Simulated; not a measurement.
## What biaxial strain −0.43 %, plane normal [001], relaxed out of plane does to BP

Consider BP in the zinc blende structure (space group F-43m, No. 216; a = 4.536 Å). Axes: x, y, z lie along the cube axes.

It is then changed as follows: compressive biaxial strain of 0.43 % in the plane normal to [001], as in epitaxy on a mismatched substrate; the out-of-plane cell vector and the atoms relax.

Calculations: DFT with r2SCAN, PAW potentials and a 500 eV plane-wave cutoff, no SOC, earlier PAW set. k-mesh 12×12×12 (Γ-centred); smearing 0.05 eV (Fermi–Dirac).

The volume per atom falls by 0.08 Å³ to 11.59 Å³ and the shortest interatomic distance decreases by 0.008 bohr to 3.704 bohr. The energy grows by 0.5 meV/atom and the pressure (mean of the normal stresses, compression positive) goes from zero to 11.8 kbar. The band gap decreases by 0.06 eV, from 1.41 eV to 1.35 eV and the gap character is indirect, from Γ to points along the in-plane cube axes [100] and [010]. The smallest direct gap decreases by 0.02 eV (3.60 eV → 3.58 eV) and the electron mass stays 1.3 mₑ along k, 0.22 mₑ across (off the special points). The valence-band top at Γ (three highest levels, from the VBM) changes from 0.00, 0.00, 0.00 eV to 0.00, 0.00, -0.06 eV and the valley order (the lowest conduction-band minima on the path, energy above the VBM, named in the base's zone) changes from a point along ⟨100⟩, about 1.2 Å⁻¹ from Γ 1.41 eV to a point along [010], about 1.1 Å⁻¹ from Γ 1.37 eV (the path's points are coarse and miss the minimum; the k-mesh has this valley at 1.35 eV); a point along [001], about 1.2 Å⁻¹ from Γ 1.43 eV. The out-of-plane strain is +0.17 %.

Masses are band curvatures over ±0.01 Å⁻¹ around the edge. Along k means along the line from Γ to the band edge. Whether these cells are dynamically stable was not tested. Labels are those of the standard path for the cell's own space group.
